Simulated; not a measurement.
# Point defect O_P in zinc-blende GaP

Level of theory: PBE, PAW (plane waves to 420 eV). The supercell holds 64 host sites (2×2×2 repeats of a cell of 8 atoms), with a 2×2×2 shifted k-point sampling for the final energies. Site at the start: the P site. Finite-size correction: monopole term and site-potential alignment. Dielectric constants: PBE linear response of the host. Host gap at this level: 1.57 eV. A cell of this size leaves errors of a few tenths of an eV. PBE underestimates the host's gap, which shifts levels and can delocalise carriers. Spin–orbit coupling is left out. Each state is the lowest found from its start.

Formation energies E_f are given with the Fermi level at the valence-band maximum. Chemical conditions: Ga-rich (Δμ(P) = -0.86 eV, Δμ(O) = -3.04 eV, bounded by beta Ga2O3; only phases computed here count, gases as isolated molecules at 0 K); P-rich (Δμ(P) = 0.00 eV, Δμ(O) = -2.69 eV, bounded by P2O5 (Pnma); only phases computed here count, gases as isolated molecules at 0 K). Reference phases: O: O2 molecule in a box, P: black phosphorus.

Charges with a result: +1, 0, −1. Others weren't obtained, and one of them could lie lower, also by skipping a charge.

```
charge         moment (μB)  largest move off a lattice site (Å)  image correction with alignment (eV)  E_f, Ga-rich (eV)  E_f, P-rich (eV)
------  ------------------  -----------------------------------  ------------------------------------  -----------------  ----------------
+1      not spin-polarised                                 0.16                                  0.03               1.16              1.67
0                      1.0                                 0.21                                  0.00               1.94              2.46
−1      not spin-polarised                                 0.24                                  0.20               3.02              3.54
```

No other site or start that was run ended lower by more than 0.1 eV.

Transition levels above the valence-band maximum: ε(+1/0) = 0.78 eV; ε(0/−1) = 1.08 eV. On the lower envelope of the bound states, inside the gap: (+1/0) at 0.78 eV; (0/−1) at 1.08 eV.
